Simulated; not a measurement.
## A computed series for InSb: thickness series

Start from InSb in the zinc blende structure (space group F-43m, No. 216; a = 6.5198 Å). Axes: x, y, z lie along the cube axes.

Free-standing slabs (2 atom(s) a layer) normal to [110] with 15 Å of vacuum; in-plane cell held at bulk.

Level of theory: DFT with PBEsol, PAW potentials and a 420 eV plane-wave cutoff, no spin-orbit coupling, earlier PAW set.

Computed cases, in order: 1 layer; 2 layers; 3 layers; 4 layers; 5 layers; 6 layers; 7 layers.

Question: Between which two neighbouring cases does the band gap open or close?

Answer: Between 1 layer (zero) and 2 layers (1.04 eV). The whole series: 1 layer: zero; 2 layers: 1.04 eV; 3 layers: 0.13 eV; 4 layers: 0.72 eV; 5 layers: 0.56 eV; 6 layers: 0.51 eV; 7 layers: 0.42 eV.

With Sb present, leaving out spin-orbit coupling can change the band edges. The single layer started flat and symmetry kept it flat during relaxation, so its zero gap holds for that flat structure only. Stability against distortions was not tested. The final runs are not spin-polarised. A zero or small gap of InSb can be the functional's error rather than a property of the material.
